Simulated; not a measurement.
Effect of S on a O site, symmetric start on KNbO3

The reference is a 20-atom supercell of KNbO3 (space group P4mm, No. 99; a = 3.9695 Å, c = 4.0668 Å) at its relaxed geometry.

Modification: a neutral S on a O site, symmetric start, atoms relaxed at fixed cell.

All numbers come from PBEsol/PAW, without spin-orbit coupling. Settings: 4×4×4 k-points, 0.01 eV Fermi–Dirac smearing.

| quantity | base | changed | shift |
|---|---|---|---|
| pressure | 0.0 GPa | 10.2 GPa | +10.2 GPa |
| gap of the supercell | 1.57 eV | 1.22 eV | -0.35 eV |
| total moment of the cell | – | 0.0 μB | – |
| energy gained by relaxation | – | 2.55 eV | – |
| largest displacement of a host atom from its site in the perfect cell | – | 0.29 Å | – |
| mean distance from the defect site to its nearest host atoms | 1.86 Å | 2.19 Å | +0.33 Å |

The magnetic state is the one reached from the starting moments; the real material's order can differ, and small cells can't hold many antiferromagnetic ones. In so small a cell the defect repeats every few ångströms: this is an ordered compound, not a dilute defect. The defect started on the symmetric site and kept its symmetry, so it may sit on a saddle. Starting moments died away, wholly or in part, for S on a O site; another magnetic solution may exist. The defect cell is spin-polarised and ends with 0.0 μB. This is not the structure that KNbO3 has at room temperature and ambient pressure.
